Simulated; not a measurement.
# Mg: tensor shear ε_xz = +0.86 %

The parent structure is Mg in the hcp (Mg type) structure (space group P6_3/mmc, No. 194; a = 3.195 Å, c = 5.197 Å; relaxed with 0.1 eV smearing). Axes: x lies along a and z along c of the hexagonal cell.

Perturbation: tensor shear ε_xz = +0.86 % (engineering shear γ = 0.0172), atoms relaxed at fixed cell.

Calculations: Kohn–Sham DFT with the PBE functional, run with PAW and 420 eV plane waves, no spin-orbit coupling. Γ-centred 21×21×11 mesh, Fermi–Dirac width 0.1 eV.

| quantity | base | changed | shift |
|---|---|---|---|
| volume per atom | 22.97 Å³ | 22.97 Å³ | 0.00 Å³ |
| space group | P6_3/mmc (No. 194) | C2/c (No. 15) | – |
| shortest interatomic distance | 3.187 Å | 3.164 Å | -0.0224 Å |
| energy relative to the base (free energy F) | 0 meV/atom | +0.4 meV/atom | +0.4 meV/atom |
| band gap | zero | zero | – |
| stress (xx, yy, zz, yz, xz, xy; compression positive) | – | (0.0, 0.0, 0.0, 0.0, -0.3, 0.0) GPa | – |

Final structure:

```yaml
crystal:
  lattice:
    - [3.19522, 0.00000, 0.02748]
    - [-1.59761, 2.76714, -0.01374]
    - [0.04469, 0.00000, 5.19658]
  atoms:
    - { symbol: Mg, position: [0.66667, 0.33333, 0.75000] }
    - { symbol: Mg, position: [0.33333, 0.66667, 0.25000] }
```

Cost of the whole job for the changed cell (relaxation, final SCF and bands): very roughly 27 core-seconds.

The cells carry an imposed strain or load. Stability against distortions was not tested.
